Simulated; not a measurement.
Consider the following.

End structure of a slab of composition MoP (8 atoms a cell, 9.2 Å from the lowest to the highest atom), built from the crystal MoP of space group 187, at the in-plane lattice given:

```xyz
8
Lattice="3.2348 0.0000 0.0000 0.0000 3.1823 0.0000 0.0000 0.0000 38.0000" Properties=species:S:1:pos:R:3 pbc="T T T"
Mo     1.7490     0.0000     8.1759
P      0.1316     1.5911     8.8375
Mo     0.1316     0.0000    10.7378
P      1.7490     1.5911    11.7097
Mo     1.7490     0.0000    13.6006
P      0.1316     1.5911    14.5283
Mo     0.1316     0.0000    16.3515
P      1.7490     1.5911    17.4105
```

Model: 8-atom slab, 9x9x1 mesh, Fermi-Dirac 0.1 eV, dipole correction, all atoms relaxed; symmetry of the start imposed; no spin, no spin-orbit, no U.

Problem. What work function of the top face does PBE run with an electronic-structure code give?

Solution. 5.30 eV
